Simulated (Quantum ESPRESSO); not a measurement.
Quantum ESPRESSO run on GaP (R3m, 2 atoms in the cell): self-consistent single point.

Level of theory: PBE, GBRV 1.5 ultrasoft (PBE) pseudopotentials (plane waves; Quantum ESPRESSO).

```xyz
2
Lattice="1.9326 -1.1158 3.1560 0.0000 2.2316 3.1560 -1.9326 -1.1158 3.1560" Properties=species:S:1:pos:R:3 pbc="T T T"
Ga     0.0000     0.0000     0.0500
P      0.0000     0.0000     2.3670
```

Reference input (self-consistent single point, DFT, PBE, plane waves, GBRV 1.5 ultrasoft (PBE) pseudopotentials): ecutwfc = 50 Ry; ecutrho = 250 Ry; occupations = smearing; smearing = fd; degauss = 0.00147 Ry; potentials = {Ga: ga_pbe_v1.4.uspp.F.UPF, P: p_pbe_v1.5.uspp.F.UPF}; K_POINTS = automatic 7 7 7 0 0 0; conv_thr = 1e-09 Ry. This run's input differs from it in these lines:

```diff
@@ -29,3 +29,3 @@
 K_POINTS automatic
-7 7 7  0 0 0
+17 17 17  0 0 0
```

Output, abridged:

```
     Self-consistent Calculation

     iteration #  1     ecut=    50.00 Ry     beta= 0.70

     total energy              =    -426.13451673 Ry
     estimated scf accuracy    <       7.18980541 Ry

     iteration #  2     ecut=    50.00 Ry     beta= 0.70

     total energy              =    -430.15097454 Ry
     estimated scf accuracy    <       7.28753778 Ry

     iteration #  3     ecut=    50.00 Ry     beta= 0.70

     total energy              =    -430.96129296 Ry
     estimated scf accuracy    <       0.49639492 Ry

   [... 6 blocks of this kind left out ...]

     iteration # 10     ecut=    50.00 Ry     beta= 0.70

     total energy              =    -430.92270245 Ry
     estimated scf accuracy    <       0.00000003 Ry

     iteration # 11     ecut=    50.00 Ry     beta= 0.70
     End of self-consistent calculation

     Number of k-points >= 100: set verbosity='high' to print the bands.

     the Fermi energy is     8.3889 ev

!    total energy              =    -430.92270246 Ry
     estimated scf accuracy    <          1.8E-11 Ry
     smearing contrib. (-TS)   =      -0.00000000 Ry
     internal energy E=F+TS    =    -430.92270246 Ry

     convergence has been achieved in  11 iterations

     Forces acting on atoms (cartesian axes, Ry/au):

     atom    1 type  1   force =     0.00000000   -0.00000000   -0.02090450
     atom    2 type  2   force =     0.00000000    0.00000000    0.02090450

     Total force =     0.029563     Total SCF correction =     0.000001

          total   stress  (Ry/bohr**3)                   (kbar)     P=       17.02
   0.00005246   0.00000000   0.00000000            7.72        0.00        0.00
  -0.00000000   0.00005246   0.00000000           -0.00        7.72        0.00
   0.00000000   0.00000000   0.00024223            0.00        0.00       35.63

   JOB DONE.
```

The run converged in 11 iterations. Against the reference run the free energy falls by 3.0 meV/atom, the pressure stays at 1.70 GPa, the largest force moves little (0.538 to 0.537 eV/Å) and the gap on the mesh moves little (1.509 to 1.516 eV).

The starting cell has typed, rounded lattice constants, without a prior relaxation at this level. Its lattice was rescaled by up to half a per cent. One atom was moved a little off its site on purpose.

Cost on one core of a shared machine: roughly 4 min.
